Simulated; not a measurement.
# Ge under a change: Ge → Be

The reference is Ge in the diamond structure (space group Fd-3m, No. 227; a = 5.7622 Å).

Perturbation: every Ge is replaced by Be; the structure is relaxed again.

Level of theory: PBE, PAW, 420 eV (without spin-orbit coupling), earlier PAW set. k-mesh 16×16×16 (Γ-centred); smearing 0.05 eV (Fermi–Dirac), for the changed cell.

The volume per atom shrinks by 9.232 Å³ (23.92 Å³ → 14.68 Å³) and the density decreases by 4.02 g/cm³ to 1.02 g/cm³. The lattice parameter a shrinks by 0.865 Å, from 5.762 Å to 4.897 Å and the space group stays Fd-3m (No. 227). The shortest interatomic distance shrinks by 0.374 Å to 2.121 Å and the band gap remains zero.

Final structure:

```xyz
2
Lattice="0.0000 2.4487 2.4487 2.4487 0.0000 2.4487 2.4487 2.4487 0.0000" Properties=species:S:1:pos:R:3 pbc="T T T"
Be     2.4487     2.4487     2.4487
Be     3.6731     3.6731     3.6731
```

Cost of the whole job for the changed cell (relaxation, final SCF and bands): around 23 core-seconds (rough).

Whether these cells are dynamically stable was not tested. As relaxed here, Be is a hypothetical phase, not in the database extracts checked. The zero or small gap of Ge can change with the level of theory.
